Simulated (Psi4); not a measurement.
Psi4 1.11, TPSS/def2-svp: Al(NCO)(NMe2)(OH) (C[N](C)[Al]([OH])[N]=C=O), 15 atoms. The geometry is a generated start, not checked to be a minimum at this level.

```json
{
 "task": "energy",
 "method": "tpss",
 "basis": "def2-svp",
 "memory": "3 GB",
 "maxiter": "100",
 "keys_of_the_molecule_block": "symmetry c1",
 "scf_type": "df (default)",
 "e_convergence": "1e-06 (default)",
 "d_convergence": "1e-06 (default)",
 "dft_radial_points": "75 (default)",
 "dft_spherical_points": "302 (default)",
 "basis_functions": "151",
 "grid_points": "320358"
}
```

```xyz
15

Al    -0.0617     1.1213    -0.4738
N      1.5523     1.3289    -1.2302
C      2.6777     1.3957    -1.6144
O      3.7666     1.4713    -2.0018
N     -0.4116    -0.4522     0.3122
C     -1.6413    -0.7513     1.0202
C      0.5340    -1.5477     0.3492
H     -2.1547    -1.6097     0.5694
H     -1.4394    -0.9890     2.0716
H     -2.3019     0.1131     0.9780
H      0.8144    -1.7925     1.3804
H      0.1083    -2.4485    -0.1101
H      1.4328    -1.2670    -0.1996
O     -1.1510     2.3388    -0.5058
H     -1.7243     3.0890    -0.5453
```

With the defaults (diis = true, scf_initial_accelerator = adiis, damping_percentage = 0, guess = auto, which took SAD, diis_max_vecs = 10, diis_start = 1, level_shift = 0, level_shift_cutoff = 0.01) it converges in 11 SCF iterations. One run each on 2 threads, with these changes:
- guess = core
- guess = modhuckel
- damping_percentage = 20
- diis = false, scf_initial_accelerator = none, damping_percentage = 60
- level_shift = 0.1, level_shift_cutoff = 0.001
- diis_start = 4
- diis_max_vecs = 3
- scf_initial_accelerator = ediis
- guess = gwh

Task: Which of these changes keep the SCF from converging, or lead it to another solution?

Result: No convergence: diis = false, scf_initial_accelerator = none, damping_percentage = 60 (the run ends without SCF convergence in 100 iterations). The rest reach the solution of the defaults.

```json
[
 {"setting": "the defaults", "SCF iterations": "11", "end": "same solution"},
 {"setting": "scf_initial_accelerator = ediis", "SCF iterations": "11", "end": "same solution"},
 {"setting": "level_shift = 0.1, level_shift_cutoff = 0.001", "SCF iterations": "11", "end": "same solution"},
 {"setting": "guess = modhuckel", "SCF iterations": "12", "end": "same solution"},
 {"setting": "guess = gwh", "SCF iterations": "17", "end": "same solution"},
 {"setting": "guess = core", "SCF iterations": "18", "end": "same solution"},
 {"setting": "diis_start = 4", "SCF iterations": "21", "end": "same solution"},
 {"setting": "damping_percentage = 20", "SCF iterations": "24", "end": "same solution"},
 {"setting": "diis_max_vecs = 3", "SCF iterations": "30", "end": "same solution"},
 {"setting": "diis = false, scf_initial_accelerator = none, damping_percentage = 60", "SCF iterations": "100", "end": "no convergence"}
]
```
